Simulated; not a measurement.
Starting geometry of a relaxation of a model of amorphous Si$_{24}$O$_{48}$Mg, as a machine-learned potential (CHGNet) left it. It is a model cell: composition and starting density were chosen by hand, and all elements were melted together. Formal charges leave 2 electrons over.

```yaml
crystal:
  lattice:
    - [10.31426, 0.00000, 0.00000]
    - [0.00000, 10.31426, 0.00000]
    - [0.00000, 0.00000, 10.31426]
  atoms:
    - { symbol: Si, position: [0.89213, 0.85208, 0.13154] }
    - { symbol: Si, position: [0.90114, 0.11968, 0.46109] }
    - { symbol: Si, position: [0.56556, 0.60989, 0.05250] }
    - { symbol: Si, position: [0.28387, 0.99911, 0.79187] }
    - { symbol: Si, position: [0.77612, 0.13268, 0.71408] }
    - { symbol: Si, position: [0.65068, 0.65112, 0.78227] }
    - { symbol: Si, position: [0.09885, 0.48119, 0.82402] }
    - { symbol: Si, position: [0.63583, 0.01483, 0.13132] }
    - { symbol: Si, position: [0.92623, 0.62837, 0.64148] }
    - { symbol: Si, position: [0.33012, 0.45992, 0.36743] }
    - { symbol: Si, position: [0.61276, 0.47869, 0.31367] }
    - { symbol: Si, position: [0.23516, 0.25575, 0.19340] }
    - { symbol: Si, position: [0.28451, 0.73813, 0.33890] }
    - { symbol: Si, position: [0.99061, 0.31577, 0.04226] }
    - { symbol: Si, position: [0.51300, 0.86346, 0.92754] }
    - { symbol: Si, position: [0.51404, 0.47008, 0.57966] }
    - { symbol: Si, position: [0.30297, 0.89096, 0.51284] }
    - { symbol: Si, position: [0.77678, 0.25019, 0.22139] }
    - { symbol: Si, position: [0.36590, 0.40535, 0.95609] }
    - { symbol: Si, position: [0.35984, 0.99508, 0.26532] }
    - { symbol: Si, position: [0.95075, 0.34285, 0.63022] }
    - { symbol: Si, position: [0.49487, 0.22450, 0.74880] }
    - { symbol: Si, position: [0.99043, 0.04337, 0.90534] }
    - { symbol: Si, position: [0.00455, 0.84196, 0.42341] }
    - { symbol: O, position: [0.86462, 0.15405, 0.31036] }
    - { symbol: O, position: [0.16814, 0.81808, 0.43331] }
    - { symbol: O, position: [0.77836, 0.09362, 0.55864] }
    - { symbol: O, position: [0.25596, 0.32513, 0.33476] }
    - { symbol: O, position: [0.65461, 0.56761, 0.18189] }
    - { symbol: O, position: [0.36585, 0.48535, 0.51981] }
    - { symbol: O, position: [0.61590, 0.52324, 0.46600] }
    - { symbol: O, position: [0.00533, 0.45320, 0.95703] }
    - { symbol: O, position: [0.83337, 0.28227, 0.71857] }
    - { symbol: O, position: [0.96911, 0.82881, 0.27287] }
    - { symbol: O, position: [0.98456, 0.19646, 0.94653] }
    - { symbol: O, position: [0.98581, 0.24341, 0.51319] }
    - { symbol: O, position: [0.46911, 0.32552, 0.86830] }
    - { symbol: O, position: [0.91018, 0.48570, 0.57362] }
    - { symbol: O, position: [0.88254, 0.71738, 0.06073] }
    - { symbol: O, position: [0.13716, 0.02255, 0.84613] }
    - { symbol: O, position: [0.25006, 0.58842, 0.31089] }
    - { symbol: O, position: [0.79180, 0.66486, 0.71650] }
    - { symbol: O, position: [0.08486, 0.29097, 0.16315] }
    - { symbol: O, position: [0.68360, 0.16579, 0.12905] }
    - { symbol: O, position: [0.67112, 0.58179, 0.93056] }
    - { symbol: O, position: [0.26395, 0.10074, 0.19818] }
    - { symbol: O, position: [0.51900, 0.75898, 0.04881] }
    - { symbol: O, position: [0.31616, 0.31152, 0.07128] }
    - { symbol: O, position: [0.30900, 0.84613, 0.22615] }
    - { symbol: O, position: [0.33965, 0.01541, 0.42435] }
    - { symbol: O, position: [0.75183, 0.91794, 0.17502] }
    - { symbol: O, position: [0.46228, 0.44797, 0.28214] }
    - { symbol: O, position: [0.52021, 0.31590, 0.61961] }
    - { symbol: O, position: [0.62659, 0.13765, 0.76534] }
    - { symbol: O, position: [0.44035, 0.52324, 0.02731] }
    - { symbol: O, position: [0.38689, 0.76474, 0.46136] }
    - { symbol: O, position: [0.59067, 0.98812, 0.98241] }
    - { symbol: O, position: [0.58656, 0.79410, 0.80474] }
    - { symbol: O, position: [0.04390, 0.61437, 0.75280] }
    - { symbol: O, position: [0.85224, 0.35074, 0.11675] }
    - { symbol: O, position: [0.51159, 0.00749, 0.22975] }
    - { symbol: O, position: [0.36559, 0.90737, 0.89208] }
    - { symbol: O, position: [0.26488, 0.91128, 0.65972] }
    - { symbol: O, position: [0.95106, 0.73725, 0.52906] }
    - { symbol: O, position: [0.70140, 0.34938, 0.31499] }
    - { symbol: O, position: [0.07837, 0.36131, 0.72279] }
    - { symbol: O, position: [0.87200, 0.03351, 0.79678] }
    - { symbol: O, position: [0.96776, 0.95897, 0.03669] }
    - { symbol: O, position: [0.54716, 0.56118, 0.70441] }
    - { symbol: O, position: [0.24821, 0.47410, 0.87301] }
    - { symbol: O, position: [0.99173, 0.99069, 0.47004] }
    - { symbol: O, position: [0.36664, 0.12838, 0.74827] }
    - { symbol: Mg, position: [0.83676, 0.54596, 0.04749] }
```

All values below come from PBE, scalar-relativistic without spin-orbit coupling (plane waves to 420 eV, PAW). Sampling: the zone centre alone; Fermi-Dirac width 0.02 eV; no spin polarisation. The cell may change its volume, not its shape.

Bonds are counted up to Si-Si 2.60 Å, Si-O 1.90 Å, Si-Mg 2.82 Å, O-O 1.58 Å, O-Mg 2.48 Å, Mg-Mg 3.19 Å. Two cations that share two anions don't count as bonded, nor two that share one unless they lie closer than Si-Si 2.38 Å, Si-Mg 2.74 Å, Mg-Mg 3.10 Å.

Task: What does the relaxation do?

Result: The energy falls by 48 meV/atom in 30 steps, and the largest force component goes from 0.67 to 0.019 eV/Å. Self-consistency was reached. The volume changes by -0.7 %, to 1089.7 Å³ (the energy change holds a step of up to some meV/atom where a fresh plane-wave basis is taken at the new cell). Stress components of up to 1.7 GPa stay. Mean coordination at one set of cut-offs (metal atoms count anions alone where O, N, F or Cl are present): Si 4.00 to 4.00, O 2.10 to 2.04, Mg 5.00 to 4.00.

Task: How do the atoms move (Å, apart from the cell's own change and a common shift)?

Result: 
```tsv
atom	dx	dy	dz
Si3	-0.64	0.31	0.87
Si13	0.76	-0.19	-0.48
O63	0.43	-0.08	-0.06
Mg73	-0.39	0.04	0.04
O45	0.19	-0.24	-0.25
O48	-0.25	0.25	-0.01
O42	-0.15	0.00	-0.30
O56	0.19	0.02	-0.22
O52	-0.05	-0.24	0.10
O29	-0.15	0.04	0.21
O43	-0.12	-0.21	-0.01
O46	0.19	0.13	-0.06
O26	-0.03	0.07	0.23
O40	0.03	-0.16	-0.18
O70	0.02	0.22	-0.07
O47	0.20	0.10	0.06
O39	0.05	-0.13	0.18
Si19	-0.06	0.21	0.03
O28	-0.21	0.07	0.00
O68	0.05	-0.15	-0.15
O71	-0.20	-0.06	0.07
O69	-0.19	0.10	0.01
O55	-0.06	0.18	0.08
O64	-0.05	-0.10	-0.17
O34	0.16	0.12	-0.03
Si17	0.03	-0.12	-0.13
O54	0.02	0.14	0.10
Si16	-0.15	0.03	0.08
O27	-0.10	0.14	0.01
O53	-0.13	0.03	0.11
O37	-0.09	0.07	0.12
Si11	-0.07	-0.11	0.11
O31	-0.10	-0.08	0.08
Si22	-0.04	0.07	0.14
O35	0.11	-0.07	-0.08
Si4	0.10	-0.10	-0.05
Si9	-0.09	-0.03	-0.11
O30	-0.13	-0.02	0.03
O59	-0.14	-0.01	-0.03
Si23	0.05	-0.07	-0.10
O72	0.02	0.00	0.13
O32	0.10	-0.06	-0.01
O66	0.09	0.05	-0.05
O38	0.04	-0.06	-0.09
O49	-0.05	0.08	-0.06
O33	0.08	0.05	0.06
O51	0.10	0.02	-0.03
Si1	0.09	-0.05	0.00
O61	0.06	-0.08	-0.01
Si15	0.10	-0.03	0.00
Si10	-0.10	-0.01	0.02
Si6	0.01	-0.10	0.01
Si12	-0.08	0.06	-0.02
O36	0.04	-0.07	0.05
O41	0.08	0.05	-0.01
Si5	-0.01	0.09	0.03
O60	-0.03	-0.04	-0.08
O57	0.08	0.03	-0.04
O62	0.07	-0.03	0.05
Si14	-0.01	-0.05	-0.07
Si24	0.08	0.00	0.01
O58	0.07	-0.04	0.02
O65	0.07	0.01	0.02
Si8	0.05	-0.04	-0.03
Si21	0.07	-0.01	0.00
Si2	-0.06	0.00	0.03
Si7	-0.01	0.06	-0.03
O67	0.00	0.02	-0.06
O50	0.04	-0.02	-0.04
Si20	0.04	0.03	-0.02
O44	-0.02	-0.01	0.04
O25	-0.01	0.00	0.02
Si18	0.01	0.00	-0.01
```
